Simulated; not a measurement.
A geometry from early in the relaxation of the (10-12) surface of hcp Co, ferromagnetic in its 1x1 cell, outermost plane spacing 0.49 Å in the ideal cut.

```
CELL_PARAMETERS angstrom
      2.49292     0.00000     0.00000
      0.00000     5.90812     0.00000
      0.00000     0.00000    27.00000
ATOMIC_POSITIONS crystal
  Co 0.50000 0.02984 0.30163
  Co 0.50000 0.43761 0.31878
  Co 0.00000 0.76032 0.35416
  Co 0.00000 0.17158 0.37281
  Co 0.50000 0.49364 0.40889
  Co 0.50000 0.90396 0.42717
  Co 0.00000 0.22663 0.46361
  Co 0.00000 0.63720 0.48184
  Co 0.50000 0.95926 0.51816
  Co 0.50000 0.36983 0.53639
  Co 0.00000 0.69251 0.57283
  Co 0.00000 0.10282 0.59111
  Co 0.50000 0.42488 0.62719
  Co 0.50000 0.83615 0.64584
  Co 0.00000 0.15885 0.68122
  Co 0.00000 0.56663 0.69837
```

Model: 16-atom slab, 10.8 Å thick at the start, 15x7x1 mesh, Fermi-Dirac 0.1 eV, dipole correction, one frame; start symmetry kept, larger cells not searched; spin-polarised, no spin-orbit, no U.

**Question.** Which of the free atoms feel forces over three tenths of the largest in PBE, and what are they?

**Answer.** 

| atom | Fx (eV/Å) | Fy | Fz |
|---|---|---|---|
| Co1 | 0.00 | 0.12 | 0.42 |
| Co16 | 0.00 | -0.12 | -0.42 |
| Co4 | 0.00 | -0.03 | -0.28 |
| Co13 | 0.00 | 0.03 | 0.28 |
| Co3 | 0.00 | 0.01 | -0.26 |
| Co14 | 0.00 | -0.01 | 0.26 |
| Co2 | 0.00 | -0.09 | 0.18 |
| Co15 | 0.00 | 0.09 | -0.18 |
| Co5 | 0.00 | 0.00 | -0.13 |
| Co12 | 0.00 | 0.00 | 0.13 |
